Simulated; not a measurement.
Base system: HfO$_{2}$ in the fluorite structure (space group Fm-3m, No. 225; a = 5.098 Å).

(Cell as relaxed with PBE.)

Levels (PAW): PBE (420 eV, spin-orbit coupling left out); PBEsol (420 eV, scalar-relativistic without spin-orbit coupling).

Each level relaxes its own structure.

| base | PBE | PBEsol |
|---|---|---|
| volume per atom | 11.04 Å³ | 10.69 Å³ |
| lattice parameter a | 5.098 Å | 5.044 Å |
| band gap | 3.75 eV | 3.69 eV |

Perturbation: C takes the place of O on all its sites, then cell and atoms are relaxed.

| quantity | PBE | PBEsol |
|---|---|---|
| lattice parameter a | 5.310 Å | 5.252 Å |
| band gap | zero | zero |

PBE's lattice parameter a lies 0.058 Å above PBEsol's (1.1 %); the two agree on the band gap. Neither level is exact; PBEsol is the comparison here, not a measurement.

With Hf present, leaving out spin-orbit coupling can change the band edges. No phonon test of stability was made. As relaxed here, HfC2 is a hypothetical phase, not in the database extracts checked. The final runs are not spin-polarised. This is not the structure that HfO2 has at room temperature and ambient pressure.
